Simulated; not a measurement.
## Worked sum: energy of a chain of reversed handedness in Se (P3₁21)

This concerns the energy to wind one helical chain of Se (P3₁21) the other way, in a neutral cell. Reaction: 12 Se (P3₁21) → cell A.

A: a supercell of 12 sites of Se (P3₁21) , that is four helical chains along c, one of them wound opposite to the other three; the reversed chain is unbroken, and each of its atoms keeps two bonded neighbours; spin state with PBE: run without spin.

Method: PAW, neutral cells at 0 K with nuclei at rest, on structures from PBE+D3(BJ). The program runs with its PAW set soft_1. Other levels take these structures. Both cells have the lattice of the perfect crystal relaxed with PBE+D3(BJ); in cell A only the atoms were relaxed. This lattice (a = 4.07 Å) packs the chains more tightly than in real selenium, so crowding around the reversed chain probably raises its energy. At other levels the solids can be strained, which adds to the spread. The PBE runs included a D3(BJ) dispersion term, which is taken off here; the RPBE runs had none. The cell is small, so this is a dense, ordered array of reversed chains rather than a single one in a large crystal, and the energy is for one turn (three atoms) of the reversed chain. Cell A has symmetry C2 and got no random move, so less symmetric positions, which may lie lower, weren't tried.

Total energies of the cells in eV, at zero smearing width. They compare only within one column; the weights balance every element.

```
cell               atoms  weight           PBE          RPBE
-----------------  -----  ------  ------------  ------------
A: reversed chain     12      +1  -65627.19450  -65699.07699
Se (P3₁21)            12      −1  -65628.72474  -65700.63731
```

PBE: (-65627.19450) − (-65628.72474) = 1.530 eV.

RPBE: (-65699.07699) − (-65700.63731) = 1.560 eV.
